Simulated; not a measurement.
Consider this model of molten Ga24O35F2. The frame is taken from the liquid, at a set temperature of 2400 K (mean kinetic temperature of the stretch 2172 K), run with the CHGNet potential and a short-range wall. O and F atoms were pushed apart under 1.9 Å during the dynamics, to hinder bonds among them. The volume is set by the preparation, not predicted. It is a model cell: composition and starting density were chosen by hand, and all elements were melted together. The stretch lasted under a few ps.

```
CELL_PARAMETERS angstrom
      9.12926     0.00000     0.00000
      0.00000     9.12926     0.00000
      0.00000     0.00000     9.12926
ATOMIC_POSITIONS crystal
  Ga 0.58622 0.07216 0.29113
  Ga 0.50420 0.31385 0.06629
  Ga 0.67727 0.90792 0.55737
  Ga 0.15042 0.33046 0.03726
  Ga 0.99121 0.94656 0.55585
  Ga 0.37179 0.87644 0.67558
  Ga 0.91869 0.08053 0.84036
  Ga 0.04194 0.53822 0.85559
  Ga 0.16715 0.90559 0.93318
  Ga 0.18640 0.56667 0.53758
  Ga 0.31760 0.22004 0.43550
  Ga 0.01938 0.30230 0.38090
  Ga 0.27748 0.32018 0.73852
  Ga 0.40037 0.61453 0.97702
  Ga 0.79978 0.50958 0.11415
  Ga 0.96614 0.73068 0.32955
  Ga 0.52694 0.54577 0.64797
  Ga 0.07938 0.01761 0.24365
  Ga 0.60408 0.03125 0.91882
  Ga 0.34410 0.82233 0.31462
  Ga 0.64867 0.78770 0.19258
  Ga 0.69770 0.38673 0.38722
  Ga 0.83776 0.66226 0.68420
  Ga 0.73454 0.29525 0.65007
  O  0.40663 0.26662 0.61542
  O  0.88877 0.48847 0.31320
  O  0.99481 0.72680 0.56112
  O  0.11242 0.10738 0.40026
  O  0.63468 0.88338 0.38369
  O  0.44712 0.21561 0.23388
  O  0.23796 0.93565 0.15999
  O  0.29179 0.45687 0.07309
  O  0.20093 0.68716 0.90832
  O  0.17053 0.38565 0.43319
  O  0.97878 0.97277 0.99538
  O  0.19358 0.91743 0.72983
  O  0.63000 0.71559 0.64106
  O  0.81476 0.69530 0.18217
  O  0.36014 0.99014 0.41982
  O  0.07512 0.21857 0.17684
  O  0.15552 0.22193 0.86144
  O  0.72044 0.16206 0.84961
  O  0.92062 0.92453 0.35552
  O  0.45332 0.71484 0.21501
  O  0.54554 0.45591 0.44699
  O  0.97960 0.41891 0.98732
  O  0.85399 0.89705 0.72689
  O  0.35502 0.68984 0.53095
  O  0.13119 0.67858 0.30171
  O  0.96141 0.13652 0.64579
  O  0.83322 0.46876 0.61769
  O  0.86298 0.61665 0.88037
  O  0.13440 0.46728 0.70679
  O  0.54330 0.96195 0.72663
  O  0.71709 0.25373 0.23968
  O  0.60489 0.47809 0.02493
  O  0.62378 0.98245 0.11363
  O  0.41596 0.50316 0.79662
  O  0.73487 0.17850 0.46695
  F  0.60073 0.72964 0.90321
  F  0.44969 0.14797 0.95722
```

These are PBE, scalar-relativistic without spin-orbit coupling (plane waves to 420 eV, PAW) values and carry that method's errors. Sampling: the zone centre alone; Fermi-Dirac width 0.1 eV; no spin polarisation.

### Question
What static pressure (without the ions' kinetic part) does the frame have on this sampling and cutoff?

### Answer
5.19 GPa

### Question
What forces act on the atoms?

### Answer

```
atom     Fx     Fy     Fz
----  -----  -----  -----
Ga1    0.54   2.50   0.57
Ga2   -0.71   1.48   2.37
Ga3    1.09   0.29   7.25
Ga4   -0.47  -1.63   0.16
Ga5    0.38   1.34   1.47
Ga6    0.44  -1.08  -2.64
Ga7   -0.03   0.18  -1.20
Ga8    0.45   3.61   1.04
Ga9   -1.06  -1.63   1.80
Ga10  -0.54   2.19  -1.81
Ga11   0.15  -1.36  -1.53
Ga12  -4.85  -2.24  -3.67
Ga13  -1.76   0.74   2.43
Ga14  -0.38  -0.29   0.41
Ga15   1.31  -2.13  -2.40
Ga16  -5.69  -0.32   0.87
Ga17   0.12   1.00  -3.85
Ga18  -1.33  -0.68  -5.10
Ga19  -0.30  -3.68  -0.60
Ga20  -4.27   0.91   1.53
Ga21  -2.49   0.87  -0.54
Ga22   5.04  -1.86  -2.76
Ga23  -1.47   1.71   1.24
Ga24   1.41  -2.61   0.76
O25    1.06  -1.37  -2.24
O26   -0.48  -2.44   0.90
O27    0.56  -0.90  -0.83
O28    1.32   2.82   6.68
O29   -1.11   0.36  -4.62
O30   -1.78  -0.34   2.07
O31    0.16  -0.76  -2.11
O32    3.27  -0.18  -0.04
O33    0.91   1.35   0.88
O34    5.40   2.46   1.87
O35    1.28  -0.09   0.09
O36   -0.85   1.01   0.24
O37    2.08  -0.52  -1.00
O38    0.55   1.19  -0.28
O39    1.47   0.90   1.83
O40   -1.06  -0.01   1.19
O41    0.97  -0.45   0.62
O42    2.78   2.98  -1.41
O43    0.11   0.36  -0.18
O44    3.71  -2.57  -3.85
O45   -4.34   2.81   3.52
O46   -2.26  -1.51   3.09
O47   -1.42  -0.27  -2.15
O48   -0.48   0.49   1.13
O49    7.67  -1.66  -0.02
O50   -0.05   0.64   0.36
O51   -1.23  -1.98  -0.38
O52   -0.46   1.44  -1.01
O53    1.13  -0.46  -2.48
O54   -0.37   0.73  -0.29
O55   -0.04   0.10  -2.77
O56    0.88  -0.06   0.77
O57    0.44  -1.64  -0.81
O58   -0.62  -1.41   0.84
O59   -0.83   0.16   2.93
F60   -2.17   0.52   2.12
F61   -1.77   0.99  -0.49
```
(forces in eV/Å)
